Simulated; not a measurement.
A periodic model of amorphous In$_{20}$Sn$_{2}$O$_{34}$H$_{2}$: The frame is taken from the quench, at a set temperature of 300 K (mean kinetic temperature of the stretch 357 K), run with the CHGNet potential and a short-range wall. O atoms were pushed apart under 1.9 Å during the dynamics, to hinder bonds among them. The volume is set by the preparation, not predicted. It is a model cell: composition and starting density were chosen by hand, and all elements were melted together. Formal charges leave 2 electrons over. The stretch lasted under a few ps.

```
CELL_PARAMETERS angstrom
      9.19652     0.00000     0.00000
      0.00000     9.19652     0.00000
      0.00000     0.00000     9.19652
ATOMIC_POSITIONS crystal
  In 0.70392 0.23605 0.40392
  In 0.84960 0.15481 0.10145
  In 0.01797 0.61554 0.62309
  In 0.54591 0.69433 0.79805
  In 0.89581 0.78141 0.93359
  In 0.42559 0.34860 0.64567
  In 0.98276 0.55172 0.26411
  In 0.70771 0.84876 0.21511
  In 0.01761 0.93989 0.37822
  In 0.20231 0.15125 0.03841
  In 0.53808 0.07391 0.94424
  In 0.24308 0.98449 0.74331
  In 0.68039 0.46634 0.07931
  In 0.67013 0.58775 0.48779
  In 0.13338 0.25043 0.49882
  In 0.78422 0.33601 0.75818
  In 0.23530 0.80176 0.09592
  In 0.18816 0.50255 0.90935
  In 0.65481 0.95125 0.58788
  In 0.30394 0.73461 0.44660
  Sn 0.34190 0.42959 0.26871
  Sn 0.42050 0.05231 0.32085
  O  0.60454 0.14319 0.22696
  O  0.34964 0.18788 0.85798
  O  0.15246 0.41933 0.11497
  O  0.35823 0.13863 0.53912
  O  0.28870 0.22589 0.26127
  O  0.98555 0.72110 0.42020
  O  0.14928 0.45110 0.39946
  O  0.74726 0.96140 0.00831
  O  0.04075 0.06655 0.61046
  O  0.33347 0.64694 0.24757
  O  0.47704 0.93892 0.75760
  O  0.50818 0.39428 0.42055
  O  0.20691 0.42317 0.67593
  O  0.69178 0.24456 0.96020
  O  0.45518 0.44631 0.06509
  O  0.23295 0.91279 0.30719
  O  0.59353 0.46670 0.75279
  O  0.34734 0.66301 0.92299
  O  0.72530 0.62548 0.27648
  O  0.39150 0.98519 0.09756
  O  0.02600 0.71984 0.12606
  O  0.85396 0.44160 0.56953
  O  0.48106 0.65093 0.58249
  O  0.19526 0.77752 0.64087
  O  0.11482 0.95215 0.93481
  O  0.79360 0.99690 0.38855
  O  0.66234 0.18054 0.62053
  O  0.83723 0.35895 0.23090
  O  0.52792 0.87462 0.39505
  O  0.68854 0.67527 0.98330
  O  0.97797 0.26489 0.91313
  O  0.03280 0.09097 0.19382
  O  0.74827 0.76081 0.66512
  O  0.97252 0.58042 0.84392
  H  0.42354 0.55292 0.03615
  H  0.00170 0.36554 0.94888
```

These are PBE, scalar-relativistic without spin-orbit coupling (plane waves to 420 eV, PAW) values and carry that method's errors. Sampling: the zone centre alone; Fermi-Dirac width 0.02 eV; no spin polarisation.

Q: What static pressure (without the ions' kinetic part) does the frame have on this sampling and cutoff?

A: 1.02 GPa

Q: Give the DFT forces beside those of the CHGNet potential, and the mean absolute difference of the components.

A: 
```json
[
 {"atom": "In1", "Fx": "0.93", "Fy": "1.18", "Fz": "-0.09", "Fx CHGNet": "0.58", "Fy CHGNet": "0.65", "Fz CHGNet": "-0.07"},
 {"atom": "In2", "Fx": "-0.36", "Fy": "0.73", "Fz": "-0.91", "Fx CHGNet": "-0.27", "Fy CHGNet": "0.50", "Fz CHGNet": "-0.63"},
 {"atom": "In3", "Fx": "0.42", "Fy": "0.04", "Fz": "-0.36", "Fx CHGNet": "0.35", "Fy CHGNet": "-0.02", "Fz CHGNet": "-0.28"},
 {"atom": "In4", "Fx": "-0.48", "Fy": "0.35", "Fz": "-0.11", "Fx CHGNet": "-0.23", "Fy CHGNet": "0.41", "Fz CHGNet": "-0.08"},
 {"atom": "In5", "Fx": "0.32", "Fy": "0.16", "Fz": "-0.22", "Fx CHGNet": "0.29", "Fy CHGNet": "0.06", "Fz CHGNet": "-0.22"},
 {"atom": "In6", "Fx": "0.24", "Fy": "-0.36", "Fz": "0.63", "Fx CHGNet": "0.12", "Fy CHGNet": "-0.38", "Fz CHGNet": "0.35"},
 {"atom": "In7", "Fx": "-0.02", "Fy": "-1.45", "Fz": "-0.02", "Fx CHGNet": "0.13", "Fy CHGNet": "-1.08", "Fz CHGNet": "-0.17"},
 {"atom": "In8", "Fx": "-1.00", "Fy": "-0.18", "Fz": "0.61", "Fx CHGNet": "-0.78", "Fy CHGNet": "0.00", "Fz CHGNet": "0.64"},
 {"atom": "In9", "Fx": "-0.10", "Fy": "1.07", "Fz": "1.08", "Fx CHGNet": "-0.02", "Fy CHGNet": "1.00", "Fz CHGNet": "1.03"},
 {"atom": "In10", "Fx": "-0.65", "Fy": "0.70", "Fz": "0.76", "Fx CHGNet": "-0.58", "Fy CHGNet": "0.49", "Fz CHGNet": "0.74"},
 {"atom": "In11", "Fx": "-0.22", "Fy": "0.13", "Fz": "-0.50", "Fx CHGNet": "-0.20", "Fy CHGNet": "-0.03", "Fz CHGNet": "-0.38"},
 {"atom": "In12", "Fx": "-0.32", "Fy": "0.17", "Fz": "-1.40", "Fx CHGNet": "-0.26", "Fy CHGNet": "0.28", "Fz CHGNet": "-1.16"},
 {"atom": "In13", "Fx": "0.11", "Fy": "-0.09", "Fz": "0.28", "Fx CHGNet": "0.35", "Fy CHGNet": "-0.06", "Fz CHGNet": "0.21"},
 {"atom": "In14", "Fx": "0.17", "Fy": "-0.32", "Fz": "1.34", "Fx CHGNet": "0.26", "Fy CHGNet": "-0.25", "Fz CHGNet": "1.30"},
 {"atom": "In15", "Fx": "0.10", "Fy": "-0.69", "Fz": "1.25", "Fx CHGNet": "0.14", "Fy CHGNet": "-0.68", "Fz CHGNet": "0.94"},
 {"atom": "In16", "Fx": "0.16", "Fy": "-0.61", "Fz": "0.51", "Fx CHGNet": "0.21", "Fy CHGNet": "-0.36", "Fz CHGNet": "0.51"},
 {"atom": "In17", "Fx": "0.83", "Fy": "0.39", "Fz": "-1.02", "Fx CHGNet": "0.56", "Fy CHGNet": "0.28", "Fz CHGNet": "-0.89"},
 {"atom": "In18", "Fx": "0.40", "Fy": "-0.08", "Fz": "-1.48", "Fx CHGNet": "0.27", "Fy CHGNet": "-0.13", "Fz CHGNet": "-1.13"},
 {"atom": "In19", "Fx": "-0.23", "Fy": "-0.30", "Fz": "0.16", "Fx CHGNet": "-0.20", "Fy CHGNet": "-0.14", "Fz CHGNet": "0.15"},
 {"atom": "In20", "Fx": "1.09", "Fy": "0.31", "Fz": "1.91", "Fx CHGNet": "0.88", "Fy CHGNet": "0.26", "Fz CHGNet": "1.52"},
 {"atom": "Sn21", "Fx": "-0.58", "Fy": "0.95", "Fz": "-1.09", "Fx CHGNet": "-0.80", "Fy CHGNet": "0.81", "Fz CHGNet": "-0.77"},
 {"atom": "Sn22", "Fx": "-1.43", "Fy": "0.70", "Fz": "-0.31", "Fx CHGNet": "-0.91", "Fy CHGNet": "0.73", "Fz CHGNet": "0.00"},
 {"atom": "O23", "Fx": "-0.53", "Fy": "-0.21", "Fz": "-0.21", "Fx CHGNet": "-0.26", "Fy CHGNet": "-0.06", "Fz CHGNet": "-0.21"},
 {"atom": "O24", "Fx": "-0.65", "Fy": "0.11", "Fz": "0.17", "Fx CHGNet": "-0.60", "Fy CHGNet": "0.20", "Fz CHGNet": "0.14"},
 {"atom": "O25", "Fx": "0.02", "Fy": "-0.02", "Fz": "-0.95", "Fx CHGNet": "-0.12", "Fy CHGNet": "0.16", "Fz CHGNet": "-0.64"},
 {"atom": "O26", "Fx": "-0.60", "Fy": "0.01", "Fz": "-0.50", "Fx CHGNet": "-0.60", "Fy CHGNet": "0.08", "Fz CHGNet": "-0.48"},
 {"atom": "O27", "Fx": "0.10", "Fy": "-2.01", "Fz": "-0.14", "Fx CHGNet": "0.19", "Fy CHGNet": "-1.94", "Fz CHGNet": "-0.11"},
 {"atom": "O28", "Fx": "0.00", "Fy": "-0.70", "Fz": "0.65", "Fx CHGNet": "-0.05", "Fy CHGNet": "-0.48", "Fz CHGNet": "0.58"},
 {"atom": "O29", "Fx": "-0.01", "Fy": "0.40", "Fz": "0.11", "Fx CHGNet": "0.00", "Fy CHGNet": "0.32", "Fz CHGNet": "0.30"},
 {"atom": "O30", "Fx": "0.52", "Fy": "-0.77", "Fz": "0.68", "Fx CHGNet": "0.38", "Fy CHGNet": "-0.61", "Fz CHGNet": "0.39"},
 {"atom": "O31", "Fx": "0.84", "Fy": "0.64", "Fz": "-1.62", "Fx CHGNet": "0.91", "Fy CHGNet": "0.43", "Fz CHGNet": "-1.44"},
 {"atom": "O32", "Fx": "0.33", "Fy": "-0.31", "Fz": "-0.11", "Fx CHGNet": "0.48", "Fy CHGNet": "-0.18", "Fz CHGNet": "-0.31"},
 {"atom": "O33", "Fx": "1.19", "Fy": "-0.94", "Fz": "0.42", "Fx CHGNet": "0.92", "Fy CHGNet": "-0.91", "Fz CHGNet": "0.30"},
 {"atom": "O34", "Fx": "0.57", "Fy": "0.21", "Fz": "-0.17", "Fx CHGNet": "0.62", "Fy CHGNet": "0.20", "Fz CHGNet": "-0.18"},
 {"atom": "O35", "Fx": "-0.16", "Fy": "0.08", "Fz": "1.00", "Fx CHGNet": "-0.16", "Fy CHGNet": "0.14", "Fz CHGNet": "0.78"},
 {"atom": "O36", "Fx": "-0.11", "Fy": "1.24", "Fz": "-0.39", "Fx CHGNet": "-0.31", "Fy CHGNet": "1.07", "Fz CHGNet": "-0.30"},
 {"atom": "O37", "Fx": "-0.16", "Fy": "0.62", "Fz": "0.75", "Fx CHGNet": "-0.04", "Fy CHGNet": "0.74", "Fz CHGNet": "0.52"},
 {"atom": "O38", "Fx": "0.25", "Fy": "0.10", "Fz": "1.28", "Fx CHGNet": "0.04", "Fy CHGNet": "0.01", "Fz CHGNet": "0.99"},
 {"atom": "O39", "Fx": "0.14", "Fy": "-0.80", "Fz": "0.31", "Fx CHGNet": "0.22", "Fy CHGNet": "-0.89", "Fz CHGNet": "0.42"},
 {"atom": "O40", "Fx": "-0.34", "Fy": "0.39", "Fz": "0.86", "Fx CHGNet": "-0.26", "Fy CHGNet": "0.57", "Fz CHGNet": "0.66"},
 {"atom": "O41", "Fx": "0.34", "Fy": "0.36", "Fz": "-0.85", "Fx CHGNet": "0.19", "Fy CHGNet": "0.17", "Fz CHGNet": "-0.95"},
 {"atom": "O42", "Fx": "0.13", "Fy": "-0.11", "Fz": "-0.13", "Fx CHGNet": "0.10", "Fy CHGNet": "-0.06", "Fz CHGNet": "-0.14"},
 {"atom": "O43", "Fx": "-0.94", "Fy": "0.86", "Fz": "-1.10", "Fx CHGNet": "-0.77", "Fy CHGNet": "0.66", "Fz CHGNet": "-0.97"},
 {"atom": "O44", "Fx": "0.07", "Fy": "0.29", "Fz": "-0.88", "Fx CHGNet": "0.08", "Fy CHGNet": "0.46", "Fz CHGNet": "-0.70"},
 {"atom": "O45", "Fx": "-1.49", "Fy": "0.26", "Fz": "-0.85", "Fx CHGNet": "-1.53", "Fy CHGNet": "0.20", "Fz CHGNet": "-0.66"},
 {"atom": "O46", "Fx": "-0.35", "Fy": "-0.14", "Fz": "-0.19", "Fx CHGNet": "-0.35", "Fy CHGNet": "-0.16", "Fz CHGNet": "-0.14"},
 {"atom": "O47", "Fx": "0.21", "Fy": "-0.82", "Fz": "-0.15", "Fx CHGNet": "0.19", "Fy CHGNet": "-0.56", "Fz CHGNet": "-0.05"},
 {"atom": "O48", "Fx": "0.44", "Fy": "-0.18", "Fz": "-0.12", "Fx CHGNet": "0.16", "Fy CHGNet": "-0.19", "Fz CHGNet": "-0.17"},
 {"atom": "O49", "Fx": "0.30", "Fy": "0.15", "Fz": "0.20", "Fx CHGNet": "0.18", "Fy CHGNet": "0.06", "Fz CHGNet": "0.24"},
 {"atom": "O50", "Fx": "-0.59", "Fy": "0.03", "Fz": "0.03", "Fx CHGNet": "-0.54", "Fy CHGNet": "0.02", "Fz CHGNet": "-0.04"},
 {"atom": "O51", "Fx": "0.16", "Fy": "0.13", "Fz": "-0.24", "Fx CHGNet": "0.14", "Fy CHGNet": "0.10", "Fz CHGNet": "-0.22"},
 {"atom": "O52", "Fx": "0.18", "Fy": "-0.05", "Fz": "0.36", "Fx CHGNet": "0.24", "Fy CHGNet": "-0.01", "Fz CHGNet": "0.34"},
 {"atom": "O53", "Fx": "0.29", "Fy": "0.91", "Fz": "-0.10", "Fx CHGNet": "0.10", "Fy CHGNet": "0.79", "Fz CHGNet": "-0.03"},
 {"atom": "O54", "Fx": "0.35", "Fy": "-0.38", "Fz": "0.78", "Fx CHGNet": "0.34", "Fy CHGNet": "-0.35", "Fz CHGNet": "0.64"},
 {"atom": "O55", "Fx": "0.47", "Fy": "-0.01", "Fz": "0.32", "Fx CHGNet": "0.44", "Fy CHGNet": "-0.16", "Fz CHGNet": "0.17"},
 {"atom": "O56", "Fx": "0.32", "Fy": "0.05", "Fz": "-0.03", "Fx CHGNet": "0.21", "Fy CHGNet": "-0.03", "Fz CHGNet": "0.05"},
 {"atom": "H57", "Fx": "0.18", "Fy": "-0.88", "Fz": "-0.26", "Fx CHGNet": "0.19", "Fy CHGNet": "-0.98", "Fz CHGNet": "-0.36"},
 {"atom": "H58", "Fx": "-0.82", "Fy": "-1.34", "Fz": "0.05", "Fx CHGNet": "-0.62", "Fy CHGNet": "-1.15", "Fz CHGNet": "-0.04"}
]
```
(forces in eV/Å)
Mean absolute difference 0.121 eV/Å against an r.m.s. DFT component of 0.64 eV/Å.
